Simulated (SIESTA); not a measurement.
A short convergence ladder for InN (P6_3mc, 4 atoms in the cell)

```xyz
4
Lattice="1.7611 -3.0504 0.0000 1.7611 3.0504 0.0000 0.0000 0.0000 5.6715" Properties=species:S:1:pos:R:3 pbc="T T T"
In     1.7611    -1.0168     2.8357
In     1.7611     1.0168     0.0000
N      1.7611    -1.0168     4.9852
N      1.7611     1.0168     2.1495
```

Base method: GGA PBE, numerical atomic orbitals DZP, PseudoDojo PBE standard norm-conserving potentials (rewritten from UPF to PSML) run with SIESTA 5.4.2.

Base settings: XC.functional = GGA; XC.authors = PBE; potentials = PseudoDojo PBE standard; PAO.BasisSize = DZP; PAO.EnergyShift = 0.01 Ry; MeshCutoff = 400 Ry; kgrid.MonkhorstPack = 4 4 2; OccupationFunction = FD; ElectronicTemperature = 50 meV; MaxSCFIterations = 150.

Core times come from one kind of shared machine, to one figure; runs under 30 s give none.

**The force threshold of a relaxation**

On InN (P3m1, 4 atoms in the cell): one atom moved by 0.15 angstrom.

In this ladder: MD.TypeOfRun = Broyden; MD.Steps = 40.

The mesh stays at the base's, so the ladder's end is converged at best in this setting alone.

Only quantities that move along the ladder and can be compared are tabulated.

| MD.MaxForceTol | free energy less the last step's (meV/atom) | largest force left (eV/Å) | relaxation steps | core time / last (rough) |
|---|---|---|---|---|
| 0.2 eV/Ang | 0.11 | 0.1133 | 4 | 0.2 |
| 0.1 eV/Ang | -0.01 | 0.0494 | 5 | 0.2 |
| 0.05 eV/Ang | -0.01 | 0.0494 | 5 | 0.2 |
| 0.03 eV/Ang | -0.03 | 0.0151 | 8 | 0.4 |
| 0.02 eV/Ang | -0.03 | 0.0151 | 8 | 0.5 |
| 0.01 eV/Ang | -0.03 | 0.0096 | 10 | 0.4 |
| 0.005 eV/Ang | -0.03 | 0.0040 | 12 | 0.8 |
| 0.002 eV/Ang | 0.00 | 0.0018 | 22 | 0.8 |
| 0.001 eV/Ang | 0.00 | 0.0009 | 27 | 1 |

Coarsest MD.MaxForceTol that holds the largest force left within 0.01 eV/Å of the last step, with all finer ones: 0.01 eV/Ang, at about 0.4 of the last step's time; the step before is off by 0.014 eV/Å.

Coarsest MD.MaxForceTol that holds the free energy within 0.1 meV/atom of the last step, with all finer ones: 0.1 eV/Ang, at about 0.2 of the last step's time; the step before is off by 0.11 meV/atom.

On the base run: the starting cell has typed, rounded lattice constants, without a prior relaxation at this level. Its lattice was rescaled by up to half a per cent. Values carry the incompleteness of an atom-centred basis. In the base run, with a pressure of about 9 GPa the cell is away from its equilibrium volume at this level. The run gives no clean gap (levels at the Fermi energy touch, overlap or are partly filled at this smearing), which alone does not show that the compound is a metal. Without a gap this mesh is coarse (it stands for a supercell whose shortest vector is 11 Å).
